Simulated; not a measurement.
OH on the 1x1 (111) surface of fcc Pt, one in a 2x2 cell, energies for each (27.3 Å²). Energies are against H2O(g) − ½ H2(g), without zero-point or thermal terms; each row is named by its start. No converged result for: 2 more starts.

The numbers are results of PBE (plane waves to 420 eV, PAW), not measurements.

Model: 18-atom slab, 6.9 Å thick at the start under the adsorbate (thin: gaps and levels are the slab's own), 6x6x1 mesh, Fermi-Dirac 0.1 eV, dipole correction, 8 atoms held, the rest relaxed; each run with such symmetry as its start has; no spin, no spin-orbit, no U, no dispersion correction.

A negative adsorption energy means that the adsorbate is more stable on the surface than in its reference. Starts that drift may end in the same place. Heights count from the host atoms within 0.3 Å of the top one.

```tsv
starting site	E_ads (eV)	height (Å)	nearest host atom (Å)	bonded to	Δ work function (eV)	lateral drift (Å)
hollow Pt-Pt-Pt over Pt at depth 2.3 Å	0.94	1.71	Pt 2.17	2 Pt	-0.49	0.5
hollow Pt-Pt-Pt over Pt at depth 4.6 Å	0.95	1.71	Pt 2.17	2 Pt	-0.60	1.0
```
